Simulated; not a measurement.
**One system, several functionals: AlN (wurtzite), prismatic {10-10} plane, cut in the gap of 1.81 Å between AlN and AlN layers, slip along <0001>**

Plane waves (420 eV; r2SCAN 500 eV), PAW. Every level runs on PBE's geometry and lattice, references too; where a level's own lattice differs, its energies carry a bias. One fault in a tilted cell, atoms relaxed along the normal alone, height held. The relaxation kept the symmetry of its start, so a lower minimum of less symmetry isn't excluded. Γ-centred 8×5×2 mesh, Fermi-Dirac smearing of 0.05 eV. Scalar-relativistic, no spin-orbit coupling.

```
level   highest fault energy of the shifts 1/6, 1/3, 1/2 and 2/3 (J/m²)  pressure of the bulk reference at PBE's lattice (GPa)  cost of a single point against PBEsol's (rough)
------  ---------------------------------------------------------------  -----------------------------------------------------  -----------------------------------------------
LDA                                                                 [?]                                                   -8.1                                              1.0
PBEsol                                                              [?]                                                   -3.4                                                1
PBE                                                                6.39                                                    0.0                                      like PBEsol
r2SCAN                                                             6.65                                                    [?]                                                3
```

Problem. What belongs in the gaps?

Solution. 
- LDA, highest fault energy of the shifts 1/6, 1/3, 1/2 and 2/3 (J/m²): 6.07
- PBEsol, highest fault energy of the shifts 1/6, 1/3, 1/2 and 2/3 (J/m²): 6.30
- r2SCAN, pressure of the bulk reference at PBE's lattice (GPa): -4.6
